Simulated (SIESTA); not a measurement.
## Worked example: self-consistent single point of a (100) slab of Ag2O (cut from a parent of space group no. 224; 18 atoms in the cell) in SIESTA

Method: GGA PBE, numerical atomic orbitals DZP, PseudoDojo PBE standard norm-conserving potentials (rewritten from UPF to PSML) (SIESTA).

This input was run:

```
# files in the folder: Ag.psml O.psml (PseudoDojo PBE standard)
SystemName  Ag2O
SystemLabel ag2o

NumberOfAtoms                18
NumberOfSpecies              2
%block ChemicalSpeciesLabel
  1 47 Ag
  2 8 O
%endblock ChemicalSpeciesLabel
LatticeConstant              1.0 Ang
%block LatticeVectors
     4.682680000    0.000000000    0.000000000
     0.000000000    4.682680000    0.000000000
     0.000000000    0.000000000   27.073500000
%endblock LatticeVectors
AtomicCoordinatesFormat      ScaledCartesian
%block AtomicCoordinatesAndAtomicSpecies
     1.170670000    3.512010000    6.999988792  1
     3.512010000    1.170670000    6.999988792  1
     3.512010000    3.512010000    9.376987945  1
     1.170670000    1.170670000    9.376987945  1
     1.170670000    3.512010000   11.753987098  1
     3.512010000    1.170670000   11.753987098  1
     3.512010000    3.512010000   14.131013325  1
     1.170670000    1.170670000   14.131013325  1
     1.170670000    3.512010000   16.508012478  1
     3.512010000    1.170670000   16.508012478  1
     3.512010000    3.512010000   18.885011631  1
     1.170670000    1.170670000   18.885011631  1
     0.000000000    0.000000000   10.565487522  2
     2.341340000    2.341340000    8.188488369  2
     0.000000000    0.000000000   15.319512902  2
     2.341340000    2.341340000   12.942486675  2
     0.000000000    0.000000000   20.073511208  2
     2.341340000    2.341340000   17.696512054  2
%endblock AtomicCoordinatesAndAtomicSpecies

XC.functional                GGA
XC.authors                   PBE
PAO.BasisSize                DZP
PAO.EnergyShift              0.01 Ry
MeshCutoff                   400 Ry
%block kgrid.MonkhorstPack
    6   0   0  0.0
    0   6   0  0.0
    0   0   1  0.0
%endblock kgrid.MonkhorstPack
OccupationFunction           FD
ElectronicTemperature        1578.21 K

MaxSCFIterations             150
SCF.Mixer.Method             Pulay
SCF.Mixer.Weight             0.1
SCF.Mixer.History            6
SCF.DM.Tolerance             1.0E-05
Diag.ParallelOverK           true
WriteForces                  true
```

The program printed (abridged):

```
reinit: Reading from file input.fdf

reinit: System Name: Ag2O
reinit: System Label: ag2o

coor:   Atomic-coordinates input format  =     Cartesian coordinates
coor:                                          (in units of alat)

siesta: Atomic coordinates (Bohr) and species
siesta:      2.21225   6.63674  13.22806  1        1
siesta:      6.63674   2.21225  13.22806  1        2
siesta:      6.63674   6.63674  17.71994  1        3
siesta:      2.21225   2.21225  17.71994  1        4
siesta:      2.21225   6.63674  22.21182  1        5
siesta:      6.63674   2.21225  22.21182  1        6
siesta:      6.63674   6.63674  26.70375  1        7
siesta:      2.21225   2.21225  26.70375  1        8
siesta:      2.21225   6.63674  31.19562  1        9
siesta:      6.63674   2.21225  31.19562  1       10
siesta:      6.63674   6.63674  35.68750  1       11
siesta:      2.21225   2.21225  35.68750  1       12
siesta:      0.00000   0.00000  19.96588  2       13
siesta:      4.42449   4.42449  15.47400  2       14
siesta:      0.00000   0.00000  28.94968  2       15
siesta:      4.42449   4.42449  24.45776  2       16
siesta:      0.00000   0.00000  37.93344  2       17
siesta:      4.42449   4.42449  33.44156  2       18

siesta: System type = slab

initatomlists: Number of atoms, orbitals, and projectors:     18   306   294

siesta: ******************** Simulation parameters ****************************
redata: Spin configuration                          = none
redata: Time-Reversal Symmetry                      = T
redata: Number of Atomic Species                    =        2
redata: Mesh Cutoff                                 =   400.0000 Ry
redata: Net charge of the system                    =     0.0000 |e|
redata: Min. number of SCF Iter                     =        0
redata: Max. number of SCF Iter                     =      150
redata: SCF convergence failure will abort job
   [... lines left out ...]
diag: Parallel distribution                         =     1 x     1
diag: Used triangular part                          = Lower
diag: Absolute tolerance                            =  0.100E-15
diag: Orthogonalization factor                      =  0.100E-05
diag: Memory factor                                 =  1.0000

superc: Internal auxiliary supercell:     5 x     5 x     1  =      25
superc: Number of atoms, orbitals, and projectors:    450   7650   7350

                        Single-point calculation

superc: Internal auxiliary supercell:     5 x     5 x     1  =      25
superc: Number of atoms, orbitals, and projectors:    450   7650   7350

outcell: Unit cell vectors (Ang):
        4.682680    0.000000    0.000000
        0.000000    4.682680    0.000000
        0.000000    0.000000   27.073500

outcell: Cell vector modules (Ang)   :    4.682680    4.682680   27.073500
outcell: Cell angles (23,13,12) (deg):     90.0000     90.0000     90.0000
outcell: Cell volume (Ang**3)        :    593.6540
new_DM -- step:     1
Initializing Density Matrix...

Attempting to read DM from file... Failed...
DM filled with atomic data:

InitMesh: MESH = 60 x 60 x 360 = 1296000
InitMesh: Mesh cutoff (required, used) =   400.000   453.749 Ry

stepf: Fermi-Dirac step function
        iscf     Eharris(eV)        E_KS(eV)     FreeEng(eV)     dDmax    Ef(eV) dHmax(eV)
   scf:    1   -52892.205330   -53158.080315   -53158.668944  0.949270 -1.035779 38.597685
   scf:    2   -53171.316719   -53211.714027   -53212.257571  0.698076 -2.469871 32.718895
   scf:    3   -53255.349283   -53256.472881   -53256.915920  0.243979 -2.694406 18.204361
   scf:    4   -53267.209555   -53272.236127   -53272.555495  0.319534 -3.337484 17.575989
   scf:    5   -53201.041716   -53262.367146   -53262.733768  0.671055 -3.254234 37.603528
   scf:    6   -53256.983221   -53259.711831   -53260.074670  0.027228 -3.236566 39.647422
   [... 14 lines left out ...]
   scf:   21   -53286.062861   -53286.062862   -53286.446995  0.000025 -3.955806  0.000504
   scf:   22   -53286.062867   -53286.062864   -53286.446995  0.000051 -3.955869  0.000296
   scf:   23   -53286.062866   -53286.062865   -53286.446995  0.000016 -3.955866  0.000155
   scf:   24   -53286.062865   -53286.062865   -53286.446995  0.000013 -3.955877  0.000061
   scf:   25   -53286.062865   -53286.062865   -53286.446995  0.000009 -3.955885  0.000050
SCF Convergence by DM+H criterion
max |DM_out - DM_in|         :     0.0000090452
max |H_out - H_in|      (eV) :     0.0000495067
SCF cycle converged after 25 iterations

Using DM_out to compute the final energy and forces

siesta: E_KS(eV) =           -53286.0629

siesta: E_KS - E_eggbox =    -53286.0629

siesta: Atomic forces (eV/Ang):
     1   -1.363203    1.363203   -0.272615
     2    1.363203   -1.363203   -0.272615
     3   -0.002835   -0.002835   -0.262593
   [... 15 lines left out ...]
   Tot    0.000000   -0.000000   -0.006882
   Max    1.363203
   Res    0.503839    sqrt( Sum f_i^2 / 3N )
   Max    1.363203    constrained

Stress tensor Voigt[x,y,z,yz,xz,xy] (kbar):       -3.10       -3.10      -10.24       -0.00       -0.00        3.51
(Free)E + p*V (eV/cell)   -53284.4172
Target enthalpy (eV/cell)   -53286.4470

siesta: Program's energy decomposition (eV):
siesta: Ebs     =     -7944.321659
siesta: Eions   =     70290.168722
siesta: Ena     =      6713.337161
siesta: Ekin    =     19142.875236
siesta: Enl     =     -1054.636774
siesta: Eso     =         0.000000
siesta: Edftu   =         0.000000
siesta: DEna    =       420.511925
siesta: DUscf   =        16.391050
siesta: DUext   =         0.000000
siesta: Ex      =     -7783.579441
siesta: Ec      =      -450.793300
siesta: Exc     =     -8234.372741
siesta: Eharris =    -53286.062865
siesta: Etot    =    -53286.062865
siesta: FreeEng =    -53286.446995

siesta: Atomic forces (eV/Ang):
siesta:      1   -1.363203    1.363203   -0.272615
siesta:      2    1.363203   -1.363203   -0.272615
siesta:      3   -0.002835   -0.002835   -0.262593
siesta:      4    0.002835    0.002835   -0.262593
siesta:      5   -0.011775    0.011775    0.005842
siesta:      6    0.011775   -0.011775    0.005842
siesta:      7    0.030180    0.030180    0.043336
siesta:      8   -0.030180   -0.030180    0.043336
siesta:      9    0.057008   -0.057008    0.181021
siesta:     10   -0.057008    0.057008    0.181021
siesta:     11    1.019214    1.019214    0.539798
siesta:     12   -1.019214   -1.019214    0.539798
siesta:     13    0.000000    0.000000    0.088910
siesta:     14    0.000000   -0.000000    0.487406
siesta:     15   -0.000000    0.000000   -0.164218
siesta:     16    0.000000   -0.000000   -0.038337
siesta:     17    0.000000    0.000000   -0.939088
siesta:     18   -0.000000   -0.000000    0.088867
siesta: ----------------------------------------
siesta:    Tot    0.000000   -0.000000   -0.006882

siesta: Stress tensor (static) (eV/Ang**3):
siesta:    -0.001933    0.002192   -0.000000
siesta:     0.002192   -0.001933   -0.000000
siesta:    -0.000000   -0.000000   -0.006392

siesta: Cell volume =        593.653954 Ang**3

siesta: Pressure (static):
siesta:                Solid            Molecule  Units
siesta:           0.00003724         -0.00005321  Ry/Bohr**3
siesta:           0.00341922         -0.00488536  eV/Ang**3
siesta:           5.47819832         -7.82721720  kBar

siesta: Electric dipole (a.u.)  =   -0.000000   -0.000000   -1.374252
siesta: Electric dipole (Debye) =   -0.000000   -0.000000   -3.493000
```

The run converged in 25 iterations.

The starting cell comes from a database of computed structures (which also holds hypothetical and non-ambient phases and stackings), without a prior relaxation at this level. The slab is cut from that crystal, and its faces are unrelaxed. Its lattice was rescaled in the plane by a random factor within 2.5 % of one. Spin polarisation is off, though cut faces can carry moments; the slab shows no gap. Values carry the incompleteness of an atom-centred basis. Forces in this geometry exceed 1 eV/Å.

Cost on one core of a shared machine: roughly 2 min.
